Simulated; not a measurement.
# Response to strain in AlP

Base system: AlP in the zinc blende structure (space group F-43m, No. 216; a = 5.507 Å). Axes: x, y, z lie along the cube axes.

Strains are applied to the cell and any free atomic positions relax; under biaxial strain the out-of-plane vector relaxes too.

The values are results of PBE/PAW, no spin-orbit coupling, earlier PAW set, not measurements.

Candidates:
(a) biaxial strain −0.37 %, plane normal [001], relaxed out of plane
(b) biaxial strain +2.16 %, plane normal [001], relaxed out of plane
(c) strain tensor (xx, yy, zz, yz, xz, xy) = (+0.90, −1.13, −1.12, −1.46, +0.81, +0.42) %
(d) biaxial strain +1.80 %, plane normal [111], relaxed out of plane

Base values:

The band gap comes out as 1.63 eV.

**Question.** Order them by band gap, lowest first.

**Answer.** (c) strain tensor (xx, yy, zz, yz, xz, xy) = (+0.90, −1.13, −1.12, −1.46, +0.81, +0.42) % (1.37 eV), (b) biaxial strain +2.16 %, plane normal [001], relaxed out of plane (1.41 eV), (d) biaxial strain +1.80 %, plane normal [111], relaxed out of plane (1.53 eV), (a) biaxial strain −0.37 %, plane normal [001], relaxed out of plane (1.60 eV)

No phonon test of stability was made.
